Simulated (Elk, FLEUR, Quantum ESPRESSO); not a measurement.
# One structure in several programs: ErPt2 (Fd-3m, 6 atoms in the cell)

Self-consistent single point.

```yaml
crystal:
  lattice:
    - [0.00000, 3.80310, 3.80310]
    - [3.80310, 0.00000, 3.80310]
    - [3.80310, 3.80310, 0.00000]
  atoms:
    - { symbol: Er, position: [0.75000, 0.75000, 0.75000], spin: 3.0 }
    - { symbol: Er, position: [0.50000, 0.50000, 0.50000], spin: 3.0 }
    - { symbol: Pt, position: [0.12500, 0.62500, 0.12500] }
    - { symbol: Pt, position: [0.12500, 0.12500, 0.12500] }
    - { symbol: Pt, position: [0.62500, 0.12500, 0.12500] }
    - { symbol: Pt, position: [0.12500, 0.12500, 0.62500] }
```
(The spins are starting values, not results.)

All programs got the same cell, k-point mesh and kind of occupations, and a ferromagnetic start on Er, though FLEUR's began from 2 μB per Er instead of 3 (in Elk's words: spinpol = true; swidth = 0.00367493 Ha); potentials, basis and cutoffs are each program's usual ones.

```tsv
code	model	size of the net moment (μB/atom)	cutoff
Elk	PBEsol, all-electron FP-LAPW, Elk's shipped species files, default APW+lo basis	0.86	rgkmax 7
Quantum ESPRESSO	PBEsol, SSSP 1.1.2 efficiency (PBE) pseudopotentials	0.86	50 Ry
FLEUR	PBEsol, all-electron FLAPW (FLEUR), scalar-relativistic valence	0.85	Kmax 4.2 1/bohr
```

The spread over the programs that give each value: size of the net moment within 0.01 μB/atom.

The starting cell comes from a database of computed structures (which also holds hypothetical and non-ambient phases and stackings), without a prior relaxation at this level. On Elk's run: Spin-orbit coupling is off. The magnetic order is the one reached from the typed start; others were not searched systematically. With U or open f shells several self-consistent states can exist. The f electrons are in the valence without U or exact exchange, which can misplace them near the Fermi level. Spin-orbit terms, which matter for f shells, are left out. Values depend on the basis (sphere radii, cutoffs, local orbitals), which need not be converged.

Problem. Why do the programs differ, and what cannot be compared?

Solution. Differences of this kind can come from the potentials, where these differ, and from what each basis and cutoff leave unconverged. The zero of total energies and Fermi levels follows the potentials and each program's conventions, so they are not compared here. Elk and FLEUR treat all electrons, but the usual bases taken here (sphere radii, linearisation, local orbitals, empty states) were not tested for convergence, so the values are no reference for the others. Site moments depend on each program's spheres or projections; the total moment of the cell does not.

Left out of this page: unnamed code (with a known weakness of the program).
